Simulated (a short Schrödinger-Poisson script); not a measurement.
System: symmetric double-gate stack, SiO2 on p-type Si(100), at 300 K.

| layer | material | thickness (nm) | Na (cm⁻³) |
|---|---|---|---|
| 1 | SiO2 | 3.3 | - |
| 2 | Si | 3 | 1e18 |
| 3 | SiO2 | 3.3 | - |

Constants are typed, rounded textbook-type inputs, not results; the design itself was drawn at random and stands for no fabricated device. SiO2: permittivity 3.9, conduction-band edge (eV) 3.15, gap (eV) 9, electron mass (mₑ) 0.5. Si: permittivity 11.7, conduction-band edge (eV) 0, gap (eV) 1.124, Nv at 300 K (cm⁻³) 3.1e19.

Channel valleys (confinement mass, in-plane density-of-states mass, number): Δ2 0.916, 0.19, 2; Δ4 0.19, 0.417, 4. At the gates, both at one voltage, the conduction-band edge of layer 1 lies 3.59 eV − eVg above the Fermi level of the channel. Gaps are held at their typed values at every temperature. Mesh 0.03 nm at interfaces.

Solved with a short Schrödinger-Poisson script written for these runs: 1D Poisson equation in equilibrium, electrons classical, Boltzmann, parabolic valleys, classical holes, full ionisation, no traps, pinning or gate leakage.

The same stack at other levels of the model or other numerical settings:

```
run                                          sheet density of all electrons at Vg = 2.7 V (cm⁻²)  sheet density of all electrons at Vg = 0.9 V (cm⁻²)  capacitance of both gates at Vg = 2.7 V (μF/cm²)  rough cost against the base
-------------------------------------------  ---------------------------------------------------  ---------------------------------------------------  ------------------------------------------------  ---------------------------
base                                                                                     2.81e13                                              5.59e12                                              2.04                      about 1
electrons treated as classical, Fermi-Dirac                                              2.74e13                                              5.51e12                                              1.98                            2
electrons treated as quantum, Hartree                                                    2.57e13                                              4.63e12                                              1.92                           30
mesh six times as coarse                                                                 2.79e13                                              5.55e12                                              2.02                      about 1
```

The classical rows ignore confinement, and Boltzmann statistics overrate the density once the band edge passes the Fermi level.
